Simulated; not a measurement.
Start from Sb₂Te₃ in the Bi2Te3 type structure (space group R-3m, No. 166).

```
CELL_PARAMETERS angstrom
      2.13805     1.23440     9.94161
     -2.13805     1.23440     9.94161
      0.00000    -2.46881     9.94161
ATOMIC_POSITIONS crystal
  Sb 0.39906 0.39906 0.39906
  Sb 0.60094 0.60094 0.60094
  Te 0.00000 0.00000 0.00000
  Te 0.21017 0.21017 0.21017
  Te 0.78983 0.78983 0.78983
```

The other end (x = 1) is Bi$_{2}$Te$_{3}$ (space group R-3m, No. 166): 33.66 Å³/atom, gap 0.26 eV.

The values are results of PBE-D3(BJ) (PAW; 420 eV plane waves; no spin-orbit coupling), not measurements.

Base values:

```
Property           Result
---------------  --------
Volume per atom  31.49 Å³
```

It is then changed as follows: Bi replaces 25.0 % of the Sb, ordered in a cell of 10 atoms (starting symmetry Cm) and fully relaxed.

Tabulated Pauling electronegativity and covalent radius: Sb 2.05, 1.39 Å; Bi 2.02, 1.48 Å.

Starting cell:

```
CELL_PARAMETERS angstrom
     -4.30052     0.00000     0.00000
      0.00000    -7.44871     0.00000
      2.15026     1.24145     9.99837
ATOMIC_POSITIONS crystal
  Sb 0.59859 0.19953 0.19717
  Sb 0.09859 0.69953 0.19717
  Bi 0.90141 0.30047 0.80283
  Sb 0.40141 0.80047 0.80283
  Te 0.00000 0.00000 0.00000
  Te 0.50000 0.50000 0.00000
  Te 0.31525 0.10508 0.63050
  Te 0.81525 0.60508 0.63050
  Te 0.18475 0.39492 0.36950
  Te 0.68475 0.89492 0.36950
```

Q: Estimate the effect on the volume per atom.

A: The volume per atom goes up by 0.549 Å³ to 32.03 Å³.

Each cell is one ordered arrangement of few atoms, which overstates ordering effects compared with a random alloy. Spin-orbit coupling, missing from the scalar runs, can matter with Bi, Sb and Te. No phonon test of stability was made. All final runs are without spin polarisation. The zero or small gap of BiSb3Te6, Sb2Te3 and Bi2Te3 can change with the level of theory.
